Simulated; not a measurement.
Band structure of GaAgSe2 (I-42d, 8 atoms in the cell).

```xyz
8
Lattice="-2.9924 2.9924 5.5488 2.9924 -2.9924 5.5488 2.9924 2.9924 -5.5488" Properties=species:S:1:pos:R:3 pbc="T T T"
Ga     2.9924     0.0000     2.7744
Ga     0.0000     0.0000     5.5488
Ag     0.0000     0.0000     0.0000
Ag     0.0000     2.9924     2.7744
Se     1.4962     1.3068     4.1616
Se     4.2992     1.4962     1.3872
Se     1.4962     1.6855    -1.3872
Se    -1.3068     1.4962     6.9361
```

Method: PBE (plane waves, PAW).

Settings: kpoints.mp_grid.grid = 3 3 3; hamiltonian.xc = pbe; hamiltonian.pseudopotentials = {kind: paw} (the program's default PAW files); scf.occupations.method = fermi_dirac; scf.occupations.width = 0.05 eV; kpoints.band_path.npoints = 8.

The starting cell comes from a database of computed structures (which also holds hypothetical and non-ambient phases and stackings), without a prior relaxation at this level.

Q: Predict the gap along the standard path and the places of the band edges.

A: The gap along the path is 0.37 eV, direct at Γ to within 0.01 eV.

Levels in eV from the top of the valence band on the path, bands 61 to 68:
| point | 61 | 62 | 63 | 64 | 65 | 66 | 67 | 68 |
|---|---|---|---|---|---|---|---|---|
| Γ | -1.84 | -0.24 | -0.24 | 0.00 | 0.37 | 2.51 | 2.99 | 4.35 |
| X | -0.85 | -0.85 | -0.49 | -0.49 | 1.67 | 1.67 | 3.46 | 3.46 |
| Y | -0.90 | -0.90 | -0.63 | -0.63 | 1.92 | 1.92 | 3.80 | 3.80 |
| S | -1.56 | -1.48 | -0.69 | -0.33 | 2.38 | 2.70 | 2.97 | 3.81 |
| Z | -1.39 | -1.39 | -0.87 | -0.87 | 2.54 | 2.54 | 2.78 | 2.78 |
| S1 | -1.56 | -1.48 | -0.69 | -0.33 | 2.38 | 2.70 | 2.97 | 3.81 |
| N | -1.60 | -1.42 | -0.85 | -0.41 | 2.31 | 2.84 | 3.64 | 4.40 |
| P | -0.89 | -0.89 | -0.69 | -0.69 | 2.06 | 2.06 | 3.11 | 3.11 |
| Y1 | -0.90 | -0.90 | -0.63 | -0.63 | 1.92 | 1.92 | 3.80 | 3.80 |

Keys are those of the program.
